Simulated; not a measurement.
Response to strain in HfO2

The parent structure is HfO₂ in the fluorite structure (space group Fm-3m, No. 225).

```yaml
crystal:
  lattice:
    - [0.00000, 2.52188, 2.52188]
    - [2.52188, 0.00000, 2.52188]
    - [2.52188, 2.52188, 0.00000]
  atoms:
    - { symbol: Hf, position: [0.00000, 0.00000, 0.00000] }
    - { symbol: O, position: [0.25000, 0.25000, 0.25000] }
    - { symbol: O, position: [0.75000, 0.75000, 0.75000] }
```

Strains are applied to the cell and any free atomic positions relax.

The values are results of PBEsol (PAW, without spin-orbit coupling), not measurements.

```csv
isotropic strain (%),band gap (eV)
-3,3.89
-2.5,3.86
-2,3.82
-0.5,?
0,3.69
1,3.62
1.5,3.58
2,3.55
3,3.48
```

Fit E_g = E₀ + Dε (ε in %) to the rows shown and predict the withheld row.

Least squares on the printed values gives E₀ = 3.69 eV, D = -68.5 meV per % of strain (largest residual 0.00 eV); this predicts 3.72 eV, and the run gives 3.72 eV, in agreement.

Spin-orbit coupling, missing from the scalar runs, can matter with Hf. No phonon test of stability was made. This is not the structure that HfO2 has at room temperature and ambient pressure.
